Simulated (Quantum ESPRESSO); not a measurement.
# Quantum ESPRESSO run on BaAs2Ru2 (I4/mmm, 5 atoms in the cell): self-consistent single point

Method: PBEsol, GBRV 1.5 ultrasoft (PBESOL) pseudopotentials (plane waves; Quantum ESPRESSO).

Input as run:

```fortran
&control
 calculation = 'scf',
 prefix = 'pwscf',
 outdir = './tmp',
 pseudo_dir = './',
 tprnfor = .true.,
 tstress = .true.,
/
&system
 ibrav = 0,
 nat = 5,
 ntyp = 3,
 ecutwfc = 40,
 ecutrho = 320,
 occupations = 'smearing',
 smearing = 'cold',
 degauss = 0.0073499,
/
&electrons
 conv_thr = 1.0e-11,
 mixing_beta = 0.3,
/
ATOMIC_SPECIES
Ba   137.3270  ba_pbesol_v1.uspp.F.UPF
As    74.9216  as_pbesol_v1.uspp.F.UPF
Ru   101.0700  ru_pbesol_v1.2.uspp.F.UPF
CELL_PARAMETERS bohr
  -4.01255753     4.01255753    11.95234010
   4.01255753    -4.01255753    11.95234010
   4.01255753     4.01255753   -11.95234010
ATOMIC_POSITIONS crystal
Ba    0.00000000    0.00000000    0.00000000
As    0.65137000    0.65137000    0.00000000
As    0.34863000    0.34863000    0.00000000
Ru    0.75000000    0.25000000    0.50000000
Ru    0.25000000    0.75000000    0.50000000
K_POINTS automatic
7 7 7  0 0 0
```

Log, with long lists cut:

```
     Message from routine setup:
     using ibrav=0 with symmetry is DISCOURAGED, use correct ibrav instead
     G-vector sticks info
     --------------------
     sticks:   dense  smooth     PW     G-vecs:    dense   smooth      PW
     Sum        3457    1719    531                74433    26213    4523

     bravais-lattice index     =            0
     lattice parameter (alat)  =      13.2310  a.u.
     unit-cell volume          =     769.7602 (a.u.)^3
     number of atoms/cell      =            5
     number of atomic types    =            3
     number of electrons       =        52.00
     number of Kohn-Sham states=           31
     kinetic-energy cutoff     =      40.0000  Ry
     charge density cutoff     =     320.0000  Ry
     scf convergence threshold =      1.0E-11
     mixing beta               =       0.3000
     number of iterations used =            8  plain     mixing
     Exchange-correlation= SLA  PW   PSX  PSC
                           (   1   4  10   8   0   0   0)

     crystal axes: (cart. coord. in units of alat)
               a(1) = (  -0.303269   0.303269   0.903358 )
               a(2) = (   0.303269  -0.303269   0.903358 )
               a(3) = (   0.303269   0.303269  -0.903358 )

     reciprocal axes: (cart. coord. in units 2 pi/alat)
               b(1) = (  0.000000  1.648701  0.553490 )
               b(2) = (  1.648701  0.000000  0.553490 )
               b(3) = (  1.648701  1.648701  0.000000 )

     ./ba_pbesol_v1.uspp.F.UPF
     Pseudo is Ultrasoft + core correction, Zval = 10.0
     Using radial grid of  907 points,  7 beta functions with:
     Q(r) pseudized with  6 coefficients,  rinner =    1.700   1.700   1.700
                                                       1.700   1.700   1.700
                                                       1.700

     ./as_pbesol_v1.uspp.F.UPF
     Pseudo is Ultrasoft + core correction, Zval =  5.0
     Using radial grid of  875 points,  6 beta functions with:
     Q(r) pseudized with  8 coefficients,  rinner =    1.300   1.300   1.300
                                                       1.300   1.300

     ./ru_pbesol_v1.2.uspp.F.UPF
     Pseudo is Ultrasoft + core correction, Zval = 16.0
     Using radial grid of  967 points,  6 beta functions with:
     Q(r) pseudized with  8 coefficients,  rinner =    1.300   1.300   1.300
                                                       1.300   1.300

     atomic species   valence    mass     pseudopotential
     Ba               10.00   137.32700     Ba( 1.00)
     As                5.00    74.92160     As( 1.00)
     Ru               16.00   101.07000     Ru( 1.00)

     16 Sym. Ops., with inversion, found

   Cartesian axes

     site n.     atom                  positions (alat units)
         1        Ba     tau(   1) = (   0.0000000   0.0000000   0.0000000  )
         2        As     tau(   2) = (   0.0000000   0.0000000   1.1768406  )
         3        As     tau(   3) = (   0.0000000   0.0000000   0.6298754  )
         4        Ru     tau(   4) = (   0.0000000   0.3032691   0.4516790  )
         5        Ru     tau(   5) = (   0.3032691   0.0000000   0.4516790  )

     number of k points=    40  Marzari-Vanderbilt smearing, width (Ry)=  0.0073
                       cart. coord. in units 2pi/alat
        k(    1) = (   0.0000000   0.0000000   0.0000000), wk =   0.0058309
        k(    2) = (   0.2355287   0.2355287   0.0000000), wk =   0.0233236
        k(    3) = (   0.4710573   0.4710573   0.0000000), wk =   0.0233236
   [... 37 lines left out ...]

     Dense  grid:    74433 G-vectors     FFT dimensions: (  75,  75,  75)

     Smooth grid:    26213 G-vectors     FFT dimensions: (  54,  54,  54)

     Initial potential from superposition of free atoms

     starting charge      49.9857, renormalised to      52.0000

     negative rho (up, down):  2.477E-01 0.000E+00

     Self-consistent Calculation

     iteration #  1     ecut=    40.00 Ry     beta= 0.30
     Davidson diagonalization with overlap
     ethr =  1.00E-02,  avg # of iterations =  2.0

     negative rho (up, down):  2.425E-01 0.000E+00

     total energy              =    -538.67734096 Ry
     estimated scf accuracy    <       1.53826200 Ry

     iteration #  2     ecut=    40.00 Ry     beta= 0.30
     Davidson diagonalization with overlap
     ethr =  2.96E-03,  avg # of iterations =  2.0

     negative rho (up, down):  2.397E-01 0.000E+00

     total energy              =    -538.80978781 Ry
     estimated scf accuracy    <       0.43429860 Ry

     iteration #  3     ecut=    40.00 Ry     beta= 0.30
     Davidson diagonalization with overlap
     ethr =  8.35E-04,  avg # of iterations =  2.0

     negative rho (up, down):  2.368E-01 0.000E+00

     total energy              =    -538.84833637 Ry
     estimated scf accuracy    <       0.07516194 Ry

   [... 11 blocks of this kind left out ...]

     iteration # 15     ecut=    40.00 Ry     beta= 0.30
     Davidson diagonalization with overlap
     ethr =  1.75E-13,  avg # of iterations =  3.1

     negative rho (up, down):  2.342E-01 0.000E+00

     total energy              =    -538.85950574 Ry
     estimated scf accuracy    <          6.1E-11 Ry

     iteration # 16     ecut=    40.00 Ry     beta= 0.30
     Davidson diagonalization with overlap
     ethr =  1.18E-13,  avg # of iterations =  2.0

     negative rho (up, down):  2.342E-01 0.000E+00

     End of self-consistent calculation

          k = 0.0000 0.0000 0.0000 (  3301 PWs)   bands (ev):

   -60.6052 -60.5752 -30.8010 -30.8010 -30.6279 -30.6279 -30.5446 -30.5002
   -16.6018  -1.8681  -1.6882  -1.6882  -0.4619   0.7507   6.3700   7.3923
     7.3923   7.4900   8.0903   8.7071   8.7071  10.5419  10.6889  11.3716
    11.5263  11.5263  12.0665  12.6246  13.4418  14.5177  14.5178

          k = 0.2355 0.2355 0.0000 (  3299 PWs)   bands (ev):

   -60.6023 -60.5780 -30.8064 -30.7653 -30.6663 -30.6244 -30.5403 -30.5043
   -16.5911  -1.8565  -1.8133  -1.7616  -0.1477   0.7276   6.6234   7.1071
     7.5874   7.6052   8.1398   8.3914   8.8244  10.4215  10.7385  10.9917
    11.0797  11.1205  12.2173  12.7533  13.0821  14.3438  14.7706

   [... 38 blocks of this kind left out ...]

     the Fermi energy is    11.5086 ev

!    total energy              =    -538.85950574 Ry
     estimated scf accuracy    <          4.4E-13 Ry
     smearing contrib. (-TS)   =       0.00037664 Ry
     internal energy E=F+TS    =    -538.85988238 Ry

     The total energy is F=E-TS. E is the sum of the following terms:
     one-electron contribution =    -267.10499173 Ry
     hartree contribution      =     155.21236506 Ry
     xc contribution           =    -141.80920108 Ry
     ewald contribution        =    -285.15805463 Ry

     convergence has been achieved in  16 iterations

     negative rho (up, down):  2.342E-01 0.000E+00

     Forces acting on atoms (cartesian axes, Ry/au):

     atom    1 type  1   force =    -0.00000000   -0.00000000    0.00000000
     atom    2 type  2   force =    -0.00000000    0.00000000    0.02022487
     atom    3 type  2   force =     0.00000000    0.00000000   -0.02022487
     atom    4 type  3   force =     0.00000000    0.00000000    0.00000000
     atom    5 type  3   force =     0.00000000    0.00000000    0.00000000

     Total force =     0.028602     Total SCF correction =     0.000000

     negative rho (up, down):  2.342E-01 0.000E+00
          total   stress  (Ry/bohr**3)                   (kbar)     P=      -77.70
  -0.00056109   0.00000000   0.00000000          -82.54        0.00        0.00
  -0.00000000  -0.00056109   0.00000000           -0.00      -82.54        0.00
   0.00000000   0.00000000  -0.00046246            0.00        0.00      -68.03

   JOB DONE.
```

The run converged in 16 iterations.

The starting cell comes from a database of computed structures (which also holds hypothetical and non-ambient phases and stackings), without a prior relaxation at this level. Its lattice was rescaled by a random factor within 2.5 % of one. Spin polarisation is off. With a pressure of about -8 GPa the cell is away from its equilibrium volume at this level.

Cost on one core of a shared machine: roughly 4 min.
